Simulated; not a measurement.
We consider NaNbO₃ (P4/mbm, No. 127, 10 atoms in the cell; start mp-4419; a measured phase of this formula has another space group), described by PBE0 (PAW).

Settings: plane-wave cutoff 460 eV, 4×4×6 k mesh (along the axes of the cell as run), Fermi–Dirac smearing 0.01 eV, no spin polarisation, scalar-relativistic PAW data made under PBE.

Cell (relaxed with PBEsol):

```
CELL_PARAMETERS angstrom
      5.47729     0.00000     0.00000
      0.00000     5.47729     0.00000
      0.00000     0.00000     3.95516
ATOMIC_POSITIONS crystal
  Na 0.00000 0.50000 0.50000
  Na 0.50000 0.00000 0.50000
  Nb 0.50000 0.50000 0.00000
  Nb 0.00000 0.00000 0.00000
  O  0.80203 0.69797 0.00000
  O  0.19797 0.30203 0.00000
  O  0.30203 0.80203 0.00000
  O  0.69797 0.19797 0.00000
  O  0.00000 0.00000 0.50000
  O  0.50000 0.50000 0.50000
```

Task: What does this level give for the band gap, smallest direct gap on the k points sampled and direct gap at Γ?

Result: 
* **band gap**: 3.76 eV (on the SCF k mesh)
* **smallest direct gap on the k points sampled**: 4.09 eV
* **direct gap at Γ**: 4.37 eV

Note: cell and atoms aren't relaxed at this level (largest force component 0.08 eV/Å, pressure -1.8 GPa).

Spin–orbit coupling is not included.

Computed values are for the static lattice.

A start named mp-… is a Materials Project structure, which need not be a measured phase.
